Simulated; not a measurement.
## A computed series for Hf: response to strain

Start from Hf in the hcp (Mg type) structure (space group P6_3/mmc, No. 194; relaxed with 0.1 eV smearing).

```yaml
crystal:
  lattice:
    - [3.20400, 0.00000, 0.00000]
    - [-1.60200, 2.77474, 0.00000]
    - [0.00000, 0.00000, 5.07257]
  atoms:
    - { symbol: Hf, position: [0.66667, 0.33333, 0.75000] }
    - { symbol: Hf, position: [0.33333, 0.66667, 0.25000] }
```

Cartesian axes are those of the cell as printed.

Strains are applied to the cell and any free atomic positions relax.

Calculations: DFT with PBE, PAW potentials and a 420 eV plane-wave cutoff, without spin-orbit coupling.

Notes on the quantities. energy relative to the base: free energy F.

```tsv
uniaxial strain ε_xx (%)	energy relative to the base (meV/atom)
0	0.0
0.5	0.3
1	1.2
1.5	2.7
2	4.7
2.5	?
3	10.3
```

Problem. Fit ΔE = Aε² + Bε³ (ε in %) to the rows shown and predict the withheld row.

Solution. Least squares on the printed values gives A = 1.24 and B = -0.032 meV/atom (largest residual 0.0 meV/atom); this predicts 7.3 meV/atom, and the run gives 7.2 meV/atom, in agreement.

Stability against distortions was not tested. All final runs are without spin polarisation.
